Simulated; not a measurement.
```xyz
2
Lattice="12.5000 0.0000 0.0000 0.0000 11.0000 0.0000 0.0000 0.0000 3.4494" Properties=species:S:1:pos:R:3 pbc="T T T"
As     5.4471     5.5000     0.0000
As     7.0529     5.5000     1.7247
```

These are PBE (plane waves to 420 eV, PAW) values and carry that method's errors. Mesh 1×1×92. No spin polarisation. It repeats along c; a and b span vacuum. A hypothetical model. It keeps the symmetry and period of its start, so it need not be a minimum against all distortions. Pairing along the axis, which can open a gap, is among the distortions not tried. Values not marked SOC lack spin–orbit coupling. Buckling under compression is shut out by symmetry and the short period.

**Question.** Give the properties of this body.

**Answer.** 
```
Item                                                                                                                 Value
--------------------------------------------------------------------  ----------------------------------------------------
PBE gap                                                                                               none (under 0.01 eV)
crossings of the Fermi level between Γ and the zone edge (49 points)  1, each for both spins (ideal conductance 1 × 2e²/h)
axial stiffness dF/dε                                                                                                26 nN
```
